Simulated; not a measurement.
**RuO2: pressure series**

The reference is RuO2 in the rutile structure (space group P4_2/mnm, No. 136; a = 4.4799 Å, c = 3.1069 Å).

Cell and atoms are relaxed at each pressure.

Method: r2SCAN (PAW, scalar-relativistic without spin-orbit coupling).

Notes on the quantities. enthalpy: H = E + PV relative to the base's energy.

| variant | shortest interatomic distance | c/a ratio | enthalpy |
|---|---|---|---|
| base | 1.934 Å | 0.694 | – |
| pressure −2 GPa | [?] | 0.692 | -0.13 eV/atom |
| pressure −1 GPa | 1.937 Å | 0.693 | -0.06 eV/atom |
| pressure 3 GPa | 1.927 Å | 0.695 | +0.19 eV/atom |
| pressure 7 GPa | 1.917 Å | [?] | +0.45 eV/atom |
| pressure 15 GPa | 1.900 Å | [?] | +0.95 eV/atom |
| pressure 30 GPa | 1.873 Å | 0.707 | +1.86 eV/atom |
| pressure 50 GPa | [?] | 0.715 | +3.02 eV/atom |
| pressure 75 GPa | 1.814 Å | 0.725 | +4.41 eV/atom |
| pressure 100 GPa | 1.790 Å | 0.733 | +5.73 eV/atom |

Q: What belongs in the blanks?

A: 
- pressure −2 GPa, shortest interatomic distance: 1.940 Å
- pressure 7 GPa, c/a ratio: 0.697
- pressure 15 GPa, c/a ratio: 0.701
- pressure 50 GPa, shortest interatomic distance: 1.844 Å

Load acts through the strain it causes; cell and atoms are relaxed under it. No phonon test of stability was made. All cells keep the rutile symmetry, and no other phases were tried under pressure; real RuO2 distorts to the orthorhombic CaCl2 type on compression, so the high-pressure rows describe compressed rutile, not the stable phase. Seeded moments were not kept for the base. No Hubbard U is applied. The final runs are not spin-polarised.
